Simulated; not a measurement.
Mg on the 1x1 (100) surface of rock-salt TaC (cut with top plane C + Ta), one in a 2x1 cell, started at the site 'top C'

Host crystal: rock-salt TaC, a metal or without a clear band gap (PBE).

The numbers are results of PBE (plane waves to 420 eV, PAW), not measurements.

Model: 17-atom slab, 6.8 Å thick at the start under the adsorbate (thin: gaps and levels are the slab's own), 5x10x1 mesh, Fermi-Dirac 0.1 eV, dipole correction, 8 atoms held, the rest relaxed; symmetry of the start imposed; no spin, no spin-orbit, no U, no dispersion correction. At the end it is bonded to C + 4 Ta. In PBE it is, or lies within 0.03 eV of, the lowest of the starts that converged.

adsorption energy against an atom of hcp Mg: 0.009 eV
work function of the top face: 3.65 eV
change of the work function: 0.15 eV (most of this shift also appears on the bare bottom face, an artefact of this thin-slab model; the change of the step, below, measures the dipole that Mg adds)
change of the step from the bottom to the top vacuum level, against the clean slab: 0.032 eV
energy released by relaxation: 0.068 eV
height of the binding atom over the mean of the host atoms within 0.3 Å of the top one: 2.260 Å
nearest host atoms of the binding atom: C at 2.23 Å, Ta at 3.24 Å, Ta at 3.24 Å
largest move of a host atom: 0.07 Å
cost: very roughly 2.5 core-minutes

A negative adsorption energy means that the adsorbate is more stable on the surface than in its reference.
